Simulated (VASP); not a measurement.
GaN: energy against strain

GaN (zinc blende, F-43m, 11.120 Å³/atom and stress up to 0.18 GPa in the relaxed cell, cube axes along x, y and z) under a strain ε along a cube axis (axis z), the other axes held. LDA in VASP (plane waves, PAW), 600 eV, 12×12×12 Γ-centred mesh, Gaussian smearing 0.05 eV; ions are relaxed, or left where forces stay under 0.02 eV/Å, within the symmetry of each cell.

Here s stands for strain and y for E less E0.

```
strain (%)  E less E0 (meV/atom)
----------  --------------------
-1.50                       2.27
-1.00                       1.01
-0.50                       0.25
0.00                        0.00
0.50                        0.24
1.00                        0.98
1.50                        2.21
3.00                           ?
```

Taking a parabola for y over the 7 complete rows: Least squares gives y = -0.002 - 0.0179·s + 0.9967·s². Residuals (row less fit): 0.003, -0.003, -0.006, 0.002, 0.002, 0.003, -0.004; standard error 0.005 (degrees of freedom: 4). Twice the quadratic coefficient over the volume, 2 × 0.9967 meV × 10⁴ × 0.1602 / 11.120 Å³, is the elastic constant C11 = 287.2 ± 0.6 GPa (± standard error of the fit, which holds the terms cut off).

### Question
What does the fit predict for y at s = 3.00, and how far is the calculated value from it?

### Answer
y = -0.002 - 0.0179 × 3.0 + 0.9967 × 3.0² = 8.915 meV/atom. The calculation gives 8.80 meV/atom, 0.115 meV/atom below the prediction (1.3 % of the range of y in the table). The row lies outside the fitted rows, so this is an extrapolation. The scatter of the fitted rows lies at the last printed digit.

A polynomial of degree 3 through the 12 other runs of the series gives 8.79 there, so most of the miss is curvature that the fit leaves out. GaN is here a metastable form; wurtzite is the usual one. Rows are the converged runs of the series near zero and its far end; series whose fitted rows scatter by over a few per cent of the range, as at a crossing or softening among them, aren't shown in this form, nor equations of state whose B0' disagrees with the runs' pressures. Most that stay on the fit to the last digits aren't either.
